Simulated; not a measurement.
Defect: interstitial Na in theta Al2O3, charge state +1. The step: Na moves alone to another site; the atom moves 1.69 Å along (-0.05, 0.50, -0.13) of the unit cell; the moving atom starts with neighbours 2 Al at 2.38; O at 1.94, 2 O at 2.09, 2 O at 2.40 Å and ends with 2 Al at 2.38; O at 1.94, 2 O at 2.09, 2 O at 2.40 Å. DFT values are from the program (plane-wave PAW, 420 eV unless said) in a cell of 120 host sites, spin-restricted, static, with no finite-size correction. The host's phase is taken as given; its stability against other phases was not computed. The charge state is imposed; whether it is stable for some Fermi level was not computed. Sites that were not tried may lie lower. For the PBE band: the saddle point's order was not checked, and it lies on a symmetry element of the cell, where a band can be held.

```csv
Level,Forward barrier (eV),Cost of the band or of the saddle's single point
"CHGNet universal potential (has no charge state), its own band",0.25,-
"PBE, the Γ point alone, band relaxed",0.34,about 7 core-minutes (a rough figure)
"PBE, a 2×2×2 k-point mesh shifted by half a step, same geometries",0.35,around 3 core-minutes (rough)
"r2SCAN at 500 eV, the Γ point alone, same geometries",(withheld),roughly 70 core-seconds
```

Task: Complete the blanks.

Result: 
- r2SCAN at 500 eV, the Γ point alone, same geometries, Forward barrier (eV): 0.39

The program is a quantum-chemistry and plane-wave code.
